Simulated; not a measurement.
**A computed series for CsSnI3: pressure series**

Base system: CsSnI₃ in the cubic perovskite structure (space group Pm-3m, No. 221).

```yaml
crystal:
  lattice:
    - [6.22511, 0.00000, 0.00000]
    - [0.00000, 6.22511, 0.00000]
    - [0.00000, 0.00000, 6.22511]
  atoms:
    - { symbol: Cs, position: [0.00000, 0.00000, 0.00000] }
    - { symbol: Sn, position: [0.50000, 0.50000, 0.50000] }
    - { symbol: I, position: [0.00000, 0.50000, 0.50000] }
    - { symbol: I, position: [0.50000, 0.50000, 0.00000] }
    - { symbol: I, position: [0.50000, 0.00000, 0.50000] }
```

Cell and atoms are relaxed at each pressure.

Level of theory: Kohn–Sham DFT with the r2SCAN functional, run with PAW and 500 eV plane waves, no spin-orbit coupling, earlier PAW set.

Computed cases, in order: pressure −2 GPa; pressure −1 GPa; 0 GPa (base); pressure 0.3 GPa; pressure 0.7 GPa; pressure 1.5 GPa; pressure 3 GPa; pressure 5 GPa; pressure 7.5 GPa; pressure 10 GPa.

**Question.** Between which two neighbouring cases does the band gap open or close?

**Answer.** Between pressure 1.5 GPa (0.09 eV) and pressure 3 GPa (zero). The whole series: pressure −2 GPa: 1.14 eV; pressure −1 GPa: 0.76 eV; 0 GPa (base): 0.46 eV; pressure 0.3 GPa: 0.38 eV; pressure 0.7 GPa: 0.28 eV; pressure 1.5 GPa: 0.09 eV; pressure 3 GPa: zero; pressure 5 GPa: zero; pressure 7.5 GPa: zero; pressure 10 GPa: zero.

The mesh was chosen for an insulator and is coarse for the gapless case. With I present, leaving out spin-orbit coupling can change the band edges. Load acts through the strain it causes; cell and atoms are relaxed under it. Stability against distortions was not tested. No other phases were tried under pressure. The final runs are not spin-polarised. Many cubic perovskites are stable only at high temperature; tilts and polar distortions were not tested. A zero or small gap of CsSnI3 under pressure 0.7 GPa, CsSnI3 under pressure 1.5 GPa, CsSnI3 under pressure 3 GPa and CsSnI3 under pressure 5 GPa can be the functional's error rather than a property of the material.
